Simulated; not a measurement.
A bare bcc Fe wire along a cube axis, 9 atoms a period, relaxed period 2.663 Å, atoms relaxed at each strain.

```
strain  energy (meV a period)  axial force (nN)
------  ---------------------  ----------------
-0.015                  +12.1             -1.01
+0.015                  +12.4             +1.01
```

These are PBE (plane waves to 420 eV, PAW) values and carry that method's errors. Mesh 1×1×16. Collinear spin, started with parallel moments, and moments remain. Periodic along z alone, with vacuum beside it. An idealised model, cut from the bulk lattice. Symmetry and one short period hold its shape; lower forms weren't sought. No Hubbard term is applied. Fermi–Dirac width 0.05 eV. Buckling under compression is shut out by symmetry and the short period. Energies are free energies at a Fermi–Dirac width of 0.05 eV, from the unstrained cell.

Largest distance between nuclei across the axis 5.7 Å.

Question: Work out the axial stiffness dF/dε in two ways, and what it means for a modulus.

Answer: From the forces: (+1.01 − (-1.01))/0.030 = 67.3 nN. From the energies: (E₊ + E₋)/(ε² c) = 0.0245 eV/(0.015² × 2.663 Å) = 40.89 eV/Å = 65.5 nN. The two agree to within 3 %. A modulus needs an area, which is a convention at this size: a disc as wide as the nuclei (5.7 Å) gives 264 GPa, one 2.5 Å wider 127 GPa.
